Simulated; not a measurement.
Surface energy of the (10-12) surface of hcp Re in its 1x1 cell, outermost plane spacing 0.55 Å in the ideal cut (one of several cuts of this face), worked from total energies, which count from the potentials' own zero.

Level of theory: PBE (plane waves to 420 eV, PAW).

Slab: 14 atoms, 10.4 Å thick at the start (thin: gaps and levels are the slab's own); k 13x6x1, smearing 0.1 eV, dipole-corrected; all atoms relaxed; held to the start's symmetry, so lower structures may exist; no spin, no spin-orbit, no U.

| quantity | value |
|---|---|
| slab, Re14 | -152145.3008 eV |
| bulk cell, Re2, on the slab's in-plane mesh | -21736.1530 eV |
| area of one face | 18.243 Å² |

**Question.** What surface energy follows, as the mean over the slab's two faces?

**Answer.** the slab holds N = 7 bulk cells, so E(slab) − N·E(bulk) = 7.771 eV. Divided by 2A = 36.49 Å² this is 213.0 meV/Å², and with 1 eV/Å² = 16.02 J/m², γ = 3.41 J/m².
